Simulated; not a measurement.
A calculation on HgTe (P3₂21, No. 154, 6 atoms in the cell; start mp-1071269; a measured phase of this formula has another space group) returned lattice constant a 4.736 Å, lattice parameter c 10.403 Å, equilibrium volume per atom 33.67 Å³/atom.

### Question
Which level of theory produced these numbers?
A) PBE-D3(BJ)
B) r²SCAN+rVV10
C) PBE-D4
D) PBE

### Answer
D, PBE

The others give: PBE-D3(BJ) 4.521 Å, 10.254 Å, 30.26 Å³/atom; PBE-D4 4.521 Å, 10.246 Å, 30.22 Å³/atom; r²SCAN+rVV10 4.558 Å, 10.282 Å, 30.83 Å³/atom.

Unless a cell is named, each level is at its own relaxed cell (PBE 33.67, PBE-D3(BJ) 30.26, PBE-D4 30.22, r²SCAN+rVV10 30.83 Å³/atom).

Caveats: the relaxation could not lower the start's symmetry, so the cell can be a saddle point above a distorted one (PBE-D3(BJ), PBE-D4, r²SCAN+rVV10, PBE). The program's density-functional and Hartree–Fock values are scalar-relativistic unless marked +SOC, with PAW data made under PBE.

A start named mp-… is a Materials Project structure, which need not be a measured phase.
